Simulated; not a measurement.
The parent structure is MgTe in the zinc blende structure (space group F-43m, No. 216; a = 6.5094 Å). Axes: x, y, z lie along the cube axes.

Method: PBE (PAW, spin-orbit coupling left out).

Strains are applied to the cell and any free atomic positions relax.

One change was made to it. Results:

```json
[
 {"quantity": "band gap", "base": "2.33 eV", "after": "2.19 eV"},
 {"quantity": "valence-band top at Γ (three highest levels, from the VBM)", "base": "0.00, 0.00, 0.00 eV", "after": "0.00, -0.13, -0.23 eV"},
 {"quantity": "energy relative to the base (free energy F)", "base": "0 meV/atom", "after": "+3.0 meV/atom"}
]
```

Problem. What was done to the base?
A. tensor shear ε_xy = +2.00 %
B. tensor shear ε_xy = +0.29 %
C. tensor shear ε_xy = +0.86 %

Solution. A, tensor shear ε_xy = +2.00 %. For comparison, the band gap in the other runs: tensor shear ε_xy = +0.29 % gives 2.31 eV; tensor shear ε_xy = +0.86 % gives 2.28 eV.

Spin-orbit coupling, missing from the scalar runs, can matter with Te. Whether these cells are dynamically stable was not tested.
